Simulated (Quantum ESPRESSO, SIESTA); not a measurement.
# Code comparison for TaN (Fm-3m, 2 atoms in the cell)

Self-consistent single point.

```
CELL_PARAMETERS angstrom
      0.00000     2.17528     2.17528
      2.17528     0.00000     2.17528
      2.17528     2.17528     0.00000
ATOMIC_POSITIONS crystal
  Ta 0.50000 0.50000 0.50000
  N  0.00000 0.00000 0.00000
```

Shared settings, as Quantum ESPRESSO writes them: occupations = smearing; smearing = gauss; degauss = 0.0147 Ry; K_POINTS = automatic 13 13 13 0 0 0. Potentials and cutoffs stand in the table.

| code | model | pressure (GPa) | cutoff |
|---|---|---|---|
| SIESTA | GGA PBE+U, numerical atomic orbitals DZP, PseudoDojo PBE standard norm-conserving potentials (rewritten from UPF to PSML) | 24.84 | grid 400 Ry |
| Quantum ESPRESSO | PBE+U, PseudoDojo standard norm-conserving (PBE) pseudopotentials | 21.06 | 85 Ry |

Hubbard term: ortho-atomic; U Ta-5d 5 eV.

On SIESTA's run: spin-orbit coupling is off. Spin polarisation is off. The U value is a test value, and with U on an open shell several self-consistent states can exist.

The spread over the programs that give each value: pressure within 3.78 GPa.

SIESTA uses small atom-centred bases, whose incompleteness enters pressures, forces and empty levels differently from a plane-wave cutoff. The same U acts on different projectors in each program, which moves gaps, moments and pressures.

The starting cell comes from a database of computed structures (which also holds hypothetical and non-ambient phases and stackings), without a prior relaxation at this level. Its lattice was rescaled by a random factor within 2.5 % of one.

Left out of this page: unnamed code (on a method kept out of this collection); GPAW, Elk and FLEUR (not drawn, or without a comparable value).
